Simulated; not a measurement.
Start of a relaxation of a bare Ru wire along [0001], 10 atoms a period:

```yaml
crystal:
  lattice:
    - [16.50000, 0.00000, 0.00000]
    - [0.00000, 16.00000, 0.00000]
    - [0.00000, 0.00000, 4.29000]
  atoms:
    - { symbol: Ru, position: [0.33515, 0.50000, 0.00000] }
    - { symbol: Ru, position: [0.41758, 0.35278, 0.00000] }
    - { symbol: Ru, position: [0.41758, 0.45093, 0.50000] }
    - { symbol: Ru, position: [0.41758, 0.64722, 0.00000] }
    - { symbol: Ru, position: [0.50000, 0.50000, 0.00000] }
    - { symbol: Ru, position: [0.50000, 0.59815, 0.50000] }
    - { symbol: Ru, position: [0.58242, 0.35278, 0.00000] }
    - { symbol: Ru, position: [0.58242, 0.45093, 0.50000] }
    - { symbol: Ru, position: [0.58242, 0.64722, 0.00000] }
    - { symbol: Ru, position: [0.66485, 0.50000, 0.00000] }
```

These are PBE (plane waves to 420 eV, PAW) values and carry that method's errors. Mesh 1×1×14. No spin polarisation, so a magnetic state wasn't tested. Isolated but for its images some 11 Å away. An idealised model, cut from the bulk lattice. Fermi–Dirac width 0.05 eV. Atoms and the period are free.

Task: What does it relax into, and how much energy is released?

Result: The free energy falls by 3.451 eV a period.

```yaml
crystal:
  lattice:
    - [16.50000, 0.00000, 0.00000]
    - [0.00000, 16.00000, 0.00000]
    - [0.00000, 0.00000, 3.95186]
  atoms:
    - { symbol: Ru, position: [0.34318, 0.51044, 0.00000] }
    - { symbol: Ru, position: [0.43036, 0.35472, 0.00000] }
    - { symbol: Ru, position: [0.41494, 0.44935, 0.50000] }
    - { symbol: Ru, position: [0.41282, 0.63484, 0.00000] }
    - { symbol: Ru, position: [0.50000, 0.50000, 0.00000] }
    - { symbol: Ru, position: [0.50000, 0.60129, 0.50000] }
    - { symbol: Ru, position: [0.56964, 0.35472, 0.00000] }
    - { symbol: Ru, position: [0.58506, 0.44935, 0.50000] }
    - { symbol: Ru, position: [0.58718, 0.63484, 0.00000] }
    - { symbol: Ru, position: [0.65682, 0.51044, 0.00000] }
```
